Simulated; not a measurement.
Base system: SnO2 in the rutile structure (space group P4_2/mnm, No. 136; a = 4.828 Å, c = 3.238 Å). Axes: x, y, z lie along a, b, c of the conventional cell.

One thing is altered: biaxial strain −0.27 %, plane normal [001], relaxed out of plane (Cartesian); in-plane vectors clamped, the third vector and the atoms free.

Levels (PAW, earlier PAW set): PBE (420 eV, no spin-orbit coupling); r2SCAN (500 eV, no SOC); HSE06 (420 eV, spin-orbit coupling left out); PBE+SOC (420 eV, spin-orbit coupling included).

One geometry, relaxed with PBE, under each level:

Notes on the quantities. electron mass: principal values; hole mass: principal values.

The valence-band top lists the three highest levels at Γ (Kramers pairs under SOC), from the VBM.

```json
[
 {"level": "PBE", "band gap": "0.70 eV", "lowest conduction level above the VBM at special points": "Γ 0.70 eV; X 3.92 eV; M 4.31 eV; A 4.40 eV", "valence-band top at Γ": "0.00, -0.73, -0.73 eV", "electron mass": "0.16, 0.17, 0.17 mₑ (at Γ)", "hole mass": "1.3, 1.3, 1.9 mₑ (at Γ)", "pressure": "0.49 GPa"},
 {"level": "r2SCAN", "band gap": "1.37 eV", "lowest conduction level above the VBM at special points": "Γ 1.37 eV; X 4.60 eV; M 5.01 eV; A 5.17 eV", "valence-band top at Γ": "–", "electron mass": "–", "hole mass": "–", "pressure": "-7.25 GPa"},
 {"level": "HSE06", "band gap": "…", "lowest conduction level above the VBM at special points": "…", "valence-band top at Γ": "–", "electron mass": "–", "hole mass": "–", "pressure": "–"},
 {"level": "PBE+SOC", "band gap": "0.71 eV", "lowest conduction level above the VBM at special points": "Γ 0.71 eV; X 3.92 eV; M 4.31 eV; A 4.40 eV", "valence-band top at Γ": "0.00, -0.72, -0.74 eV", "electron mass": "0.16, 0.17, 0.17 mₑ (at Γ)", "hole mass": "1.3, 1.3, 1.9 mₑ (at Γ)", "pressure": "0.45 GPa"}
]
```

Give the withheld HSE06 results.


- HSE06, band gap: 2.40 eV
- HSE06, lowest conduction level above the VBM at special points: Γ 2.40 eV; X 5.77 eV; M 6.24 eV

Single points use the geometry relaxed with PBE. Their cutoffs differ, which shifts pressures a little. Differences between runs with and without spin-orbit coupling are approximate. Masses are band curvatures over ±0.01 Å⁻¹ around the edge. Stability against distortions was not tested.
